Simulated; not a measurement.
K2Te: pressure series

Take K2Te in the anti-fluorite structure (space group Fm-3m, No. 225; a = 8.091 Å) as the base.

Cell and atoms are relaxed at each pressure.

Method: PBEsol, PAW, 420 eV (no spin-orbit coupling).

Computed cases, in order: pressure −2 GPa; pressure −1 GPa; 0 GPa (base); pressure 0.3 GPa; pressure 0.7 GPa; pressure 1.5 GPa; pressure 3 GPa; pressure 5 GPa; pressure 7.5 GPa; pressure 10 GPa.

### Question
Between which two neighbouring cases does the gap turn between direct and indirect?

### Answer
Between pressure 7.5 GPa (2.74 eV, indirect, X → Γ) and pressure 10 GPa (2.80 eV, direct at X). The whole series: pressure −2 GPa: 1.68 eV, indirect, K–Γ (56 % along) → Γ; pressure −1 GPa: 1.98 eV, indirect, L → Γ; 0 GPa (base): 2.16 eV, indirect, K–Γ (20 % along) → Γ; pressure 0.3 GPa: 2.21 eV, indirect, U → Γ; pressure 0.7 GPa: 2.26 eV, indirect, U → Γ; pressure 1.5 GPa: 2.35 eV, indirect, U → Γ; pressure 3 GPa: 2.48 eV, indirect, X → Γ; pressure 5 GPa: 2.61 eV, indirect, X → Γ; pressure 7.5 GPa: 2.74 eV, indirect, X → Γ; pressure 10 GPa: 2.80 eV, direct at X.

Spin-orbit coupling, missing from the scalar runs, can matter with Te. Load acts through the strain it causes; cell and atoms are relaxed under it. Stability against distortions was not tested. Competing high-pressure phases were not computed.
